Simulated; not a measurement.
The parent structure is Li$_{2}$Se in the anti-fluorite structure (space group Fm-3m, No. 225; a = 5.945 Å). Axes: x, y, z lie along the cube axes.

All numbers come from Kohn–Sham DFT with the PBEsol functional, run with PAW and 420 eV plane waves, no spin-orbit coupling.

Before the change:

The electron mass is 0.61 mₑ along k, 0.31 mₑ across (at X) and the band gap is 2.82 eV.

One thing is altered: tensile biaxial strain of 2.50 % in the plane normal to [111], as in epitaxy on a mismatched substrate; the out-of-plane cell vector and the atoms relax.

Problem. What does the calculation give for the electron mass, ratio −ε⊥/ε∥, energy relative to the base and band gap after the change?

Solution. The electron mass becomes 0.62 mₑ along k, 0.31 mₑ across (at X) (base: 0.61 mₑ along k, 0.31 mₑ across (at X)); the ratio −ε⊥/ε∥ is 0.43; the energy grows by 5.2 meV/atom; the band gap falls by 0.06 eV (2.82 eV → 2.76 eV).

Masses are band curvatures over ±0.01 Å⁻¹ around the edge. Along k means along the line from Γ to the band edge. Gaps are Kohn–Sham eigenvalue differences; semilocal functionals usually give less than the measured gap. No phonon test of stability was made.
